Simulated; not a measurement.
The parent structure is Au in the fcc (Cu type) structure (space group Fm-3m, No. 225; a = 4.048 Å; relaxed with 0.1 eV smearing). Axes: x, y, z lie along the cube axes.

Method: LDA (PAW, scalar-relativistic without spin-orbit coupling).

Before the change:

```
Item                             Value
-----------------------------  -------
Pressure                       0.0 GPa
Shortest interatomic distance  2.862 Å
```

Modification: uniaxial strain ε_zz = +0.50 %, all other strain components held at zero; the atoms relax in the strained cell.

Problem. Estimate the effect on the pressure.

Solution. The pressure (mean of the normal stresses, compression positive) goes from zero to -1.0 GPa.

No phonon test of stability was made.
